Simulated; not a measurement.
System: cubic perovskite BaZrO3. Method: HSE06 (PAW).

Numerical settings: plane-wave cutoff 460 eV, 6×6×6 k mesh, Fermi–Dirac smearing 0.01 eV, scalar-relativistic PAW data made under PBE.

Energies at three volumes about the minimum:

```tsv
V (Å³/atom)	E − E_lowest (meV/atom)
14.366	4.86
14.686	0.00
15.103	4.47
```

**Question.** Fit a parabola by hand: where is the minimum, what lattice constant follows, and what is the bulk modulus?

**Answer.** Slopes: (0.00 − 4.86)/(14.686 − 14.366) = -15.187 and (4.47 − 0.00)/(15.103 − 14.686) = 10.719 meV/Å³. Curvature E″ = 2 × (10.719 − (-15.187))/(15.103 − 14.366) = 70.301 meV/Å⁶. From the middle of the first interval, the slope vanishes at V0 = 14.5260 − (-15.187)/70.301 = 14.742 Å³/atom. B = V0 E″ = 14.742 × 70.301 meV/Å³ × 0.1602 GPa per meV/Å³ = 166 GPa. With 5 atoms in the cube, a = (5 × 14.742)^(1/3) = 4.193 Å. The full Birch–Murnaghan fit to all volumes gives V0 = 14.733 Å³/atom and B0 = 165 GPa.

Measured, for comparison: bulk modulus 189 GPa (temperature not stated, not corrected to a static lattice; as tabulated in Sepliarsky et al. (2023), arXiv:2212.03924); lattice constant a 4.191 Å (temperature not stated, not corrected to a static lattice; as tabulated in Evaestov et al. (2010), arXiv:1010.1170). Computed (rounded) less measured: bulk modulus -13 %.

The program is an electronic-structure code.
